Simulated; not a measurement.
Starting structure for a constructed model of the (100) surface of fcc Ir, a pseudomorphic layer of Pd in the host's stacking (bottom of the slab: a bare face, its two planes held).

```xyz
7
Lattice="2.7372 0.0000 0.0000 0.0000 2.7372 0.0000 0.0000 0.0000 28.0000" Properties=species:S:1:pos:R:3 pbc="T T T"
Ir     1.3686     1.3686     8.0681
Ir     0.0000     0.0000    10.0036
Ir     1.3686     1.3686    11.9391
Ir     0.0000     0.0000    13.8746
Ir     1.3686     1.3686    15.8100
Ir     0.0000     0.0000    17.7455
Pd     1.3686     1.3686    19.9319
```

Calculation: PBE (plane waves to 420 eV, PAW).

Set-up: 7 atoms, 11.9 Å thick at the start; mesh 14x14x1; 0.1 eV smearing; dipole correction on; 2 atoms held, the rest relaxed; start symmetry kept, larger cells not searched; no spin, no spin-orbit, no U. Held atoms (counted from 1): 1, 2.

**Question.** Which atoms move most when this structure relaxes, how far, and what energy is gained?

**Answer.** the energy falls by 0.19 eV. It is one candidate, not shown to be the stable structure of the face. Moves over a fifth of the largest (Å, atoms counted from 1):

```csv
atom,Δx,Δy,Δz
Pd7,0.00,0.00,-0.29
```

Path of the relaxation:

```tsv
step	E − E_final (eV)	largest force component (eV/Å)
1	0.185	1.146
2	0.019	0.294
3	0.002	0.090
4	0.000	0.007
5	0.000	0.007
```
